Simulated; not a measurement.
Worked example: self-consistent single point of CaS (Fm-3m, 2 atoms in the cell) in the unnamed code.

Computed with PBEsol, default PAW files made with PBE (plane waves; the unnamed code).

```
CaS
1.0
    0.00000     2.83647     2.83647
    2.83647     0.00000     2.83647
    2.83647     2.83647     0.00000
Ca S
1 1
Direct
  0.00000   0.00000   0.00000
  0.50000   0.50000   0.50000
```

Reference input (self-consistent single point, DFT, PBEsol, plane waves, default PAW files made with PBE): basis.ecutwfc = 30.9 Ry; kpoints.mp_grid.grid = 8 8 8; hamiltonian.xc = pbesol; hamiltonian.pseudopotentials = {kind: paw} (the program's default PAW files); scf.occupations.method = fermi_dirac; scf.occupations.width = 0.0007 Ry. This run's input differs from it in these lines:

Unnamed-code input:
```diff
@@ -11,3 +11,3 @@
 kpoints:
-  mp_grid: { grid: [8, 8, 8] }
+  mp_grid: { grid: [5, 5, 5], shift: [0.5, 0.5, 0.5] }
 hamiltonian:
```

Output (repeated stretches shortened):

```
SCF iter   1: F=—  HF=-2683.054412 eV  |F-HF|=—  |Δ(HF+E_count)|=         —  Δρ=4.16e-3  dr2=1.28e-2  ethr=1.77e-3  ⟨swp⟩=7.2  Hψ=1637  notcnv=0
all-band conjugate gradients solve this SCF's bands
preconditioner: auto → none
SCF iter   2: F=—  HF=-2683.050195 eV  |F-HF|=—  |Δ(HF+E_count)|=   4.22e-3  Δρ=1.23e-3  dr2=4.63e-4  ethr=8.01e-5  ⟨swp⟩=2.2  Hψ=516  notcnv=0
SCF iter   3: F=—  HF=-2683.050130 eV  |F-HF|=—  |Δ(HF+E_count)|=   6.48e-5  Δρ=5.05e-4  dr2=8.90e-5  ethr=2.89e-6  ⟨swp⟩=2.0  Hψ=430  notcnv=0
SCF iter   4: F=—  HF=-2683.050157 eV  |F-HF|=—  |Δ(HF+E_count)|=   2.71e-5  Δρ=1.39e-4  dr2=4.33e-6  ethr=5.56e-7  ⟨swp⟩=2.0  Hψ=280  notcnv=0
iter 5 did not close the SCF: its close was put off for the readings that it lacked (scf_convergence_deferred on its scf_iter line)
SCF iter   5: F=-2683.050159 eV  HF=-2683.050159 eV  |F-HF|=3.27e-8  |Δ(HF+E_count)|=   1.24e-6  Δρ=1.02e-5  dr2=5.79e-8  ethr=2.71e-8  ⟨swp⟩=2.0  Hψ=300  notcnv=0
SCF iter   6: F=-2683.050159 eV  HF=-2683.050159 eV  |F-HF|=4.57e-10  |Δ(HF+E_count)|=   3.34e-9  Δρ=2.13e-6  dr2=8.03e-10  ethr=3.62e-10  ⟨swp⟩=2.6  Hψ=798  notcnv=0
SCF 1 converged in 6 iterations: F = -2683.050159 eV  dr2 = 8.03e-10
Free energy (F): -2683.050159 eV
Internal energy: -2683.050159 eV  (E = F + TS)
E sigma→0 (E₀):  -2683.050159 eV
Fermi energy:    7.190718 eV
--- Forces (eV/Å), atoms counted from 1 ---
  atom   1  Ca    -0.00000000    -0.00000000    -0.00000000
  atom   2  S      0.00000000    -0.00000000     0.00000000
--- Stress (GPa, compression-positive) ---
       -1.248019      -0.026292      -0.026292
       -0.026292      -1.248019      -0.026292
       -0.026292      -0.026292      -1.248019
  P = ⅓ Tr σ = -1.2480 GPa (-12.480 kbar)
  The stress holds the Pulay correction. Without it, at fixed plane waves, as pw.x and ABINIT print it: P = -1.2497 GPa
```

The run converged in 6 iterations. Against the reference run the free energy stays essentially unchanged (within 1 meV/atom), the pressure stays at -1.25 GPa and the gap on the mesh goes from 2.211 to 2.685 eV.

The starting cell has typed, rounded lattice constants, without a prior relaxation at this level. Its lattice was rescaled by up to half a per cent. The unnamed code's pressure includes its estimate of the finite-basis (Pulay) stress. Another mesh or the band path of this cell gives a smaller gap, so this value is not converged in the mesh.

The mesh has a lower symmetry than the crystal, so a small shear stress that the space group forbids appears (-0.026 GPa). The forces stay zero, since both atoms sit on inversion centres, which the mesh keeps.

The shifted mesh leaves out Γ, where the reference run has its highest filled level (6.01 eV, against 5.85 eV here). It also misses the reference run's lowest empty level (8.22 eV, against 8.53 eV here), which makes up the larger part of the difference. So the larger gap comes from the sampling and not from a change in the bands.
